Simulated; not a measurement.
A structure of tetragonal ZrO2 (0 0 1) on alpha cristobalite (0 0 1), 2 anions of the cut taken off so that formal charges cancel (film strained to the substrate, faces as cut) off equilibrium:

```xyz
54
Lattice="5.0831 0.0000 0.0716 0.0000 5.0831 0.1190 -0.4227 0.7012 29.0431" Properties=species:S:1:pos:R:3 pbc="T T T"
Si     1.1094     1.1636     4.3989
Si     4.0277     4.1349     0.8014
Si     3.6627     1.5330     2.6161
Si     1.4939     3.6528     6.2700
O      1.1209     2.2111     5.6238
O      2.1667     1.5921     3.2260
O      4.0255     2.9479     1.8929
O      4.7145     1.1826     3.7847
O      1.4507     4.7618     5.0686
O      3.7234     0.3889     1.4614
Si     0.9716     1.0851    11.6186
Si     3.9974     3.9053     8.1033
Si     3.6258     1.2707     9.8103
Si     0.9837     3.5453    13.5319
O      0.6593     2.5230    12.2995
O      2.2561     1.2313    10.6537
O      3.9300     2.7855     9.2848
O      4.7922     0.6811    10.7639
O      0.4332     4.0073     7.4463
O      1.1739     5.0132    12.8674
O      2.9954     3.5381     6.8712
O      3.5329     0.2827     8.5203
Zr     3.2787     3.9889    16.0969
Zr     0.8781     1.7557    15.8328
Zr     3.6820     1.1987    18.4847
Zr     1.0923     3.5269    18.9110
O      2.0110     5.3483    15.4164
O      4.8614     3.3583    14.7350
O      2.2675     4.8979    17.9973
O      4.7709     2.8141    17.5231
O      2.2114     2.9289    14.4265
O      4.5050     5.5477    16.6876
O      2.2262     2.4601    17.2007
Zr     3.6035     3.4532    21.2915
Zr     1.0357     1.0764    21.5422
Zr     3.5310     1.0130    23.9063
Zr     0.9149     3.4206    24.3954
O      1.8188     4.4889    20.7478
O      4.8895     2.1351    20.2099
O      1.6809     5.0896    23.4848
O      4.8292     2.4653    22.8974
O      4.4858     4.6373    19.5670
O      2.3524     2.1009    19.8850
O      4.2820     5.1430    22.2496
O      2.2983     2.4042    22.5984
Zr     3.3956     2.9654    26.8588
Zr     0.8233     0.9394    26.7689
O      1.5298     4.1239    26.4110
O      4.6881     1.9610    25.4475
O      4.6728     1.9223    28.0451
O      4.2116     4.4535    25.1231
O      2.1623     1.9265    25.2779
O      3.8985     4.5034    28.3469
O      2.1882     1.7470    27.9212
```

These are PBE (plane waves to 420 eV, PAW) values and carry that method's errors. Spin–orbit coupling is left out; the runs are not spin-polarised. Its k-point mesh 5×5×1, Fermi–Dirac width 0.05 eV.

Problem. What forces act on the atoms (eV/Å, in the order given), and what is the pressure?

Solution. 
| atom | Fx | Fy | Fz |
|---|---|---|---|
| Si1 | 0.036 | 0.076 | -0.151 |
| Si2 | 0.121 | -0.156 | -1.470 |
| Si3 | 0.030 | -0.100 | -0.381 |
| Si4 | -0.022 | 0.022 | 0.147 |
| O5 | -0.035 | -0.032 | -0.006 |
| O6 | -0.018 | 0.025 | 0.085 |
| O7 | -0.071 | 0.202 | 0.176 |
| O8 | 0.102 | -0.028 | 0.129 |
| O9 | -0.009 | 0.005 | -0.031 |
| O10 | -0.023 | -0.021 | 0.272 |
| Si11 | -0.015 | 0.059 | 0.548 |
| Si12 | -0.136 | 0.011 | 0.233 |
| Si13 | 0.024 | -0.137 | 0.402 |
| Si14 | 0.043 | -0.047 | 0.910 |
| O15 | -0.007 | -0.232 | -0.305 |
| O16 | 0.166 | 0.069 | -0.272 |
| O17 | -0.005 | 0.119 | -0.217 |
| O18 | -0.115 | 0.043 | -0.274 |
| O19 | 0.082 | -0.035 | -0.081 |
| O20 | -0.128 | 0.268 | -0.421 |
| O21 | -0.088 | -0.064 | -0.187 |
| O22 | -0.027 | -0.124 | -0.183 |
| Zr23 | -0.195 | 0.547 | 0.654 |
| Zr24 | 0.029 | -0.252 | 0.953 |
| Zr25 | -0.132 | -0.235 | 0.490 |
| Zr26 | 0.003 | 0.287 | 0.427 |
| O27 | 0.049 | -0.047 | -0.258 |
| O28 | 0.064 | -0.166 | -0.092 |
| O29 | 0.027 | 0.018 | -0.112 |
| O30 | 0.097 | -0.204 | -0.220 |
| O31 | -0.128 | -0.094 | -0.048 |
| O32 | 0.068 | -0.035 | -0.236 |
| O33 | -0.038 | 0.044 | -0.613 |
| Zr34 | -0.044 | 0.089 | -0.012 |
| Zr35 | 0.016 | -0.097 | -0.028 |
| Zr36 | 0.011 | -0.117 | -0.346 |
| Zr37 | -0.106 | 0.176 | -0.258 |
| O38 | 0.028 | 0.090 | -0.005 |
| O39 | 0.044 | 0.141 | -0.024 |
| O40 | -0.012 | -0.156 | 0.204 |
| O41 | 0.050 | -0.029 | 0.236 |
| O42 | 0.153 | 0.204 | -0.218 |
| O43 | 0.082 | 0.067 | -0.277 |
| O44 | -0.010 | -0.082 | 0.210 |
| O45 | 0.054 | -0.182 | -0.025 |
| Zr46 | -0.252 | -0.811 | -0.079 |
| Zr47 | 0.365 | 0.537 | -0.002 |
| O48 | -0.058 | 0.288 | 0.014 |
| O49 | 0.103 | -0.065 | 0.376 |
| O50 | 0.108 | 0.142 | -0.318 |
| O51 | 0.112 | 0.025 | -0.018 |
| O52 | -0.002 | 0.113 | 0.076 |
| O53 | -0.156 | 0.118 | 1.019 |
| O54 | -0.236 | -0.237 | -0.396 |

Pressure: 0.24 GPa.
